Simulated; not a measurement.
Functionals compared on a constructed model of the (111) surface of fcc Ni, ferromagnetic, from a spin-polarised start, a pseudomorphic layer of Fe in the host's stacking (bottom of the slab: a bare face, its two planes held), in the program (plane waves, PAW). The structure was relaxed with PBE; the other rows are single points on it. Cutoff 420 eV.

Model: 7-atom slab, 12.4 Å thick at the start, 17x17x1 mesh, Fermi-Dirac 0.1 eV, dipole correction, 2 atoms held, the rest relaxed; held to the start's symmetry, so lower structures may exist; spin-polarised, with the Fe moment started against the host's and ending so (Fe -2.6 μB, the Ni plane under it -0.6 μB, the other Ni planes 0.5 to 0.7 μB), which nearly cancels to a net moment of about 0.1 μB a cell in size; orders that need a larger cell were not tried, no spin-orbit, no U. In PBE it lies 0.05 eV a 1x1 cell over the lowest computed structure of the same composition (a pseudomorphic layer of Fe in the other hollow). These notes are the PBE run's.

```csv
functional,work function of the top face (eV),magnetic moment of the cell (μB),rough cost of the single point
PBE,5.02,0.09,–
RPBE,___,0.09,about 3 core-minutes (a rough figure)
```

**Question.** Some entries are withheld; supply them.

**Answer.** 
- RPBE, work function of the top face (eV): 4.82

The program is an electronic-structure code.
